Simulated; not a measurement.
Input:

A slab with vacuum along the third vector:

```yaml
crystal:
  lattice:
    - [4.82742, 0.00000, 0.00000]
    - [0.00000, 5.81303, 0.00000]
    - [0.00000, 0.00000, 28.50000]
  atoms:
    - { symbol: O, position: [0.68395, 0.51726, 0.28097] }
    - { symbol: O, position: [0.81605, 0.01726, 0.28097] }
    - { symbol: Sn, position: [0.95845, 0.29975, 0.31261] }
    - { symbol: Sn, position: [0.54155, 0.79975, 0.31261] }
    - { symbol: O, position: [0.18903, 0.59546, 0.33722] }
    - { symbol: O, position: [0.31097, 0.09546, 0.33722] }
    - { symbol: O, position: [0.69281, 0.82935, 0.37942] }
    - { symbol: O, position: [0.80719, 0.32935, 0.37942] }
    - { symbol: Sn, position: [0.00792, 0.62111, 0.40534] }
    - { symbol: Sn, position: [0.49208, 0.12111, 0.40534] }
    - { symbol: O, position: [0.19056, 0.91195, 0.43412] }
    - { symbol: O, position: [0.30944, 0.41195, 0.43412] }
    - { symbol: O, position: [0.68618, 0.13878, 0.47149] }
    - { symbol: O, position: [0.81382, 0.63878, 0.47149] }
    - { symbol: Sn, position: [0.00000, 0.93107, 0.50000] }
    - { symbol: Sn, position: [0.50000, 0.43107, 0.50000] }
    - { symbol: O, position: [0.18618, 0.22336, 0.52851] }
    - { symbol: O, position: [0.31382, 0.72336, 0.52851] }
    - { symbol: O, position: [0.69056, 0.45019, 0.56588] }
    - { symbol: O, position: [0.80944, 0.95019, 0.56588] }
    - { symbol: Sn, position: [0.99208, 0.24103, 0.59466] }
    - { symbol: Sn, position: [0.50792, 0.74103, 0.59466] }
    - { symbol: O, position: [0.19281, 0.53279, 0.62058] }
    - { symbol: O, position: [0.30719, 0.03279, 0.62058] }
    - { symbol: O, position: [0.68903, 0.76668, 0.66278] }
    - { symbol: O, position: [0.81097, 0.26668, 0.66278] }
    - { symbol: Sn, position: [0.04155, 0.56239, 0.68739] }
    - { symbol: Sn, position: [0.45845, 0.06239, 0.68739] }
    - { symbol: O, position: [0.18395, 0.84488, 0.71903] }
    - { symbol: O, position: [0.31605, 0.34488, 0.71903] }
```

Slab: 30 atoms, O20Sn10, 12.4 Å thick at the start; k 5x5x1, smearing 0.025 eV, dipole-corrected; single point; on the structure that PBE left under its start's symmetry; no spin, no spin-orbit, no U.

Give the electron affinity (the ionisation potential less the bulk band gap) at the level r2SCAN, at the PBE geometry.

6.47 eV

Give the ionisation potential (bulk valence edge below the top vacuum level) at the level r2SCAN, at the PBE geometry.

7.79 eV

Estimate the surface energy (mean of both faces) that r2SCAN, at the PBE geometry returns for this input.

1.77 J/m²
